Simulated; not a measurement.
Here is the system:

```yaml
crystal:
  lattice:
    - [0.00000, 2.75325, 2.75325]
    - [2.75325, 0.00000, 2.75325]
    - [2.75325, 2.75325, 0.00000]
  atoms:
    - { symbol: P, position: [0.25000, 0.25000, 0.25000] }
    - { symbol: Ga, position: [0.00000, 0.00000, 0.00000] }
```

No spin polarisation.

All numbers come from an electronic-structure code, PBE, PAW, cutoff 420 eV, scalar-relativistic without spin-orbit coupling, earlier PAW set. k-mesh 10×10×10 (Γ-centred); smearing 0.05 eV (Fermi–Dirac).

### Question
Predict the hole mass and electron mass.

### Answer
The hole mass (degenerate bands, along [100]) is 0.098, 0.40, 0.40 mₑ (at Γ) and the electron mass comes out as 0.10 mₑ (at Γ).

The levels and masses belong to the bands next to the band gap. PBE puts the conduction-band minimum at Γ here, barely below the one at L; real GaP has an indirect gap with its minimum near X, so this electron mass is not that of its lowest valley. Effective masses come from finite differences of ±0.01 Å⁻¹. No phonon test of stability was made. The cell was made from GaSb by this change: Sb → P.
